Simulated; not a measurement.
# Response to strain in SnTe

Base system: SnTe in the rock salt structure (space group Fm-3m, No. 225; a = 6.289 Å). Axes: x, y, z lie along the cube axes.

Strains are applied to the cell and any free atomic positions relax; under biaxial strain the out-of-plane vector relaxes too.

Computed with PBEsol (PAW; 420 eV plane waves; without spin-orbit coupling).

Candidates:
(a) biaxial strain −2.50 %, plane normal [111], relaxed out of plane
(b) biaxial strain −1.67 %, plane normal [111], relaxed out of plane
(c) biaxial strain −1.25 %, plane normal [111], relaxed out of plane

Notes on the quantities. energy relative to the base: free energy F.

**Question.** By how many meV/atom does each strain raise the energy relative to the base?

**Answer.** (a) biaxial strain −2.50 %, plane normal [111], relaxed out of plane (+8.3 meV/atom), (b) biaxial strain −1.67 %, plane normal [111], relaxed out of plane (+3.7 meV/atom), (c) biaxial strain −1.25 %, plane normal [111], relaxed out of plane (+2.1 meV/atom)

The strained cells keep space group R-3m, with the atoms on inversion centres, so a polar shift of Sn against Te along [111] is left out. Whether these cells are dynamically stable was not tested. All final runs are without spin polarisation.
